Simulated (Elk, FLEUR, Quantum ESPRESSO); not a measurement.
**One structure in several programs: CeMg3 (Fm-3m, 4 atoms in the cell)**

Self-consistent single point, at a second geometry (lattice scaled by 0.98). First geometry:

```
CeMg3
1.0
    0.00000     3.68741     3.68741
    3.68741     0.00000     3.68741
    3.68741     3.68741     0.00000
Ce Mg
1 3
Direct
  0.00000   0.00000   0.00000
  0.75000   0.75000   0.75000
  0.25000   0.25000   0.25000
  0.50000   0.50000   0.50000
```
Moments meant for the start (each program seeds them in its own way; μB, in the order of the atoms Ce Mg Mg Mg): 1.0 0.0 0.0 0.0.

Shared settings, as Quantum ESPRESSO writes them: occupations = smearing; smearing = gauss; degauss = 0.0147 Ry; nspin = 2; K_POINTS = automatic 5 5 5 0 0 0. Potentials and cutoffs stand in the table.

```json
[
 {"code": "Elk", "model": "LDA (PW92), all-electron FP-LAPW, Elk's shipped species files, LAPW+lo basis", "size of the net moment (μB/atom)": "0.23", "cutoff": "rgkmax 7.5"},
 {"code": "Quantum ESPRESSO", "model": "LDA (PZ), SSSP 1.1.2 efficiency (PBE) pseudopotentials", "size of the net moment (μB/atom)": "0.00", "cutoff": "50 Ry"},
 {"code": "FLEUR", "model": "LDA (Vosko-Wilk-Nusair), all-electron FLAPW (FLEUR), scalar-relativistic valence", "size of the net moment (μB/atom)": "0.24", "cutoff": "Kmax 3.8 1/bohr"}
]
```

The net moments differ, which can mean other magnetic states; other values may part for that reason too.

On Elk's run: spin-orbit coupling is off. With one magnetic atom in the cell only a parallel order is possible. With U or open f shells several self-consistent states can exist. The f electrons are in the valence without U or exact exchange, which can misplace them near the Fermi level. Spin-orbit terms, which matter for f shells, are left out.

The spread over the programs that give each value: size of the net moment within 0.24 μB/atom.

Elk and FLEUR treat all electrons, but the usual bases taken here (sphere radii, linearisation, local orbitals, empty states) were not tested for convergence, so the values are no reference for the others. The same LDA comes in different parametrisations, which differ slightly.

The starting cell comes from a database of computed structures (which also holds hypothetical and non-ambient phases and stackings), without a prior relaxation at this level. For this run, on top of that: lattice scaled by 0.98.

Left out of this page: unnamed code (with a known weakness of the program).
